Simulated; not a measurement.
For tetragonal perovskite PbTiO3, PBEsol (plane waves, PAW) gives:

```
Quantity                                                     Result
---------------------------------------------------------  --------
equilibrium lattice constant a                              3.860 Å
c axis length                                               4.263 Å
band gap at the measured cell (atoms relaxed with PBEsol)   1.69 eV
elastic constant C11                                        239 GPa
elastic constant C44                                       54.5 GPa
polycrystal shear modulus                                  41.2 GPa
```

### Question
What does HSE06 (plane waves, PAW) give for the same quantities?

### Answer

- lattice constant a: 3.808 Å (decreases by 1.3 %)
- lattice parameter c: 4.684 Å (rises by 9.9 %)
- band gap at the measured cell (atoms relaxed with PBEsol): 2.91 eV (rises by 1.22 eV)
- elastic constant C11: 196 GPa (drops by 18 %)
- elastic constant C44: 43.0 GPa (falls by 21 %)
- Voigt–Reuss–Hill shear modulus: 44.7 GPa (grows by 8.5 %)

For comparison: lattice constant a 3.88 Å (measured, 0 K, extrapolated to 0 K; as tabulated in Zhang et al. (2017), arXiv:1702.04817); lattice parameter c 4.155 Å (measured, 0 K, extrapolated to 0 K; as tabulated in Zhang et al. (2017), arXiv:1702.04817); elastic constant C11 237 GPa (measured, room temperature, not corrected to a static lattice; as tabulated in arXiv:0803.1729); elastic constant C44 69 GPa (measured, room temperature, no zero-point or thermal correction; as tabulated in arXiv:0803.1729).

Changes are worked out from the printed values.

Unless a cell is named, each level is at its own relaxed cell (PBEsol 12.71, HSE06 13.58 Å³/atom).

Levels without +SOC leave out spin–orbit coupling, which shifts energies and cells of such heavy elements.

Spin–orbit coupling is included only where a level's name says +SOC; with heavier elements it mostly lowers gaps and can invert bands. Density-functional gaps are differences of (generalised) Kohn–Sham levels.

The program's density-functional and Hartree–Fock values are scalar-relativistic unless marked +SOC, with PAW data made under PBE.
